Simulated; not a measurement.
PtSe2: strain along the normal

PtSe2 (1T layered, P-3m1, 18.701 Å³/atom at rest, c along z) under an equal strain ε in the (0001) plane with the normal axis free, as in a coherent film. PBEsol-D3(BJ) in a plane-wave DFT program (PAW, default set), 420 eV, 18×18×13 Γ-centred mesh, Fermi-Dirac smearing 0.10 eV; ions are relaxed within the symmetry of each cell.

Here s stands for strain and y for normal strain.

| strain (%) | normal strain (%) |
|---|---|
| -3.00 | ? |
| -1.50 | 1.97 |
| -1.00 | 1.30 |
| -0.50 | 0.64 |
| 0.00 | 0.00 |
| 0.50 | -0.63 |
| 1.00 | -1.25 |
| 1.50 | -1.86 |

Taking a straight line for y over the 7 complete rows: Means: s 0, y 0.024. About the means, the sum of products is -8.9300 and the sum of squares of s is 7.0000; the slope is their ratio. Least squares gives y = 0.024 - 1.2757·s. Residuals (row less fit): 0.032, 0.000, -0.022, -0.024, -0.016, 0.002, 0.030; standard error 0.025 (degrees of freedom: 5). The slope, -1.28 ± 0.01, is the elastic response of the normal axis, −2C13/C33.

Estimate the missing y (s = -3.00); what did the run itself give?

y = 0.024 - 1.2757 × (-3.0) = 3.851%. The calculation gives 4.10%, 0.249% above the prediction (4.2 % of the range of y in the table). The row lies outside the fitted rows, so this is an extrapolation. From the scatter of the fitted rows alone, a prediction at this place has a standard error of 0.040%, so the miss is 6.2 times that.

One order more, fitted to all 13 runs of the series, follows each within 0.02, so the miss is the next term of a smooth law. This level leaves no gap over 0.05 eV at strain -3.00, -1.50, -1.00, -0.50, 0.00, 0.50, 1.00, 1.50, where the mesh may be coarse. Rows are the converged runs of the series near zero and its far end; series whose fitted rows scatter by over a few per cent of the range, as at a crossing or softening among them, aren't shown in this form. Most that stay on the fit to the last digits aren't either.
